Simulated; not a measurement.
# LiF: band gap against strain

LiF (rock salt, Fm-3m, 8.415 Å³/atom at rest, cube axes along x, y and z) under an equal strain ε along all three axes. PBE in a plane-wave DFT program (PAW, default set), 420 eV, 14×14×14 Γ-centred mesh, Fermi-Dirac smearing 0.05 eV; ions are relaxed within the symmetry of each cell. Gaps are the smallest over the k-mesh and a band path, without spin-orbit coupling; in all rows the valence edge lies at about 0.2 Å⁻¹ from Γ and the conduction edge at Γ.

Here s stands for strain and Eg for gap.

| strain (%) | gap (eV) |
|---|---|
| -1.50 | 9.23 |
| -1.00 | 9.09 |
| -0.50 | 8.96 |
| 0.00 | 8.83 |
| 0.50 | 8.70 |
| 1.00 | 8.58 |
| 1.50 | 8.46 |
| 3.00 | ? |

Question: Fit Eg against s with a straight line, and predict the withheld value at s = 3.00.

Answer: Means: s 0, Eg 8.836. About the means, the sum of products is -1.7950 and the sum of squares of s is 7.0000; the slope is their ratio. Least squares gives Eg = 8.836 - 0.2564·s. Residuals (row less fit): 0.009, -0.002, -0.004, -0.006, -0.008, 0.000, 0.009; standard error 0.008 (degrees of freedom: 5). Over these rows the gap moves by -26 ± 0.3 eV per unit strain, or -8.5 eV per unit of ln V. At the withheld row, Eg = 8.836 - 0.2564 × 3.0 = 8.067 eV. The calculation gives 8.11 eV, 0.043 eV above the prediction (3.8 % of the range of Eg in the table with the withheld value included). The row lies outside the fitted rows, so this is an extrapolation. From the scatter of the fitted rows alone, a prediction at this place has a standard error of 0.012 eV, so the miss is 3.6 times that.

One order more, fitted to all 13 runs of the series, follows each within 0.01, so the miss is the next term of a smooth law. Other structures, which can take over under pressure, weren't tried. Rows are the converged runs of the series near zero and its far end; series whose fitted rows scatter by over a few per cent of the range, as at a crossing or softening among them, aren't shown in this form. Most that stay on the fit to the last digits aren't either.
